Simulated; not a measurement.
Consider a (001) superlattice of 6 double layers of Si and 6 of Si0.25Ge0.75 (both in the zinc blende type), in-plane lattice that of Si; the cell holds Si60Ge36 (the alloy is one fixed pattern in a 16-atom cell, repeated, and so ordered).

Computed with PBE (plane waves to 420 eV, PAW). No spin–orbit coupling; PBE gaps are too small against experiment. Its k-point mesh 4×4×1, Fermi–Dirac width 0.01 eV.

Q: Predict its period and gap.

A: 
- period: 33.85 Å
- in-plane lattice vector: 7.738 Å
- PBE gap of the superlattice over the mesh and listed points off it: 0.24 eV
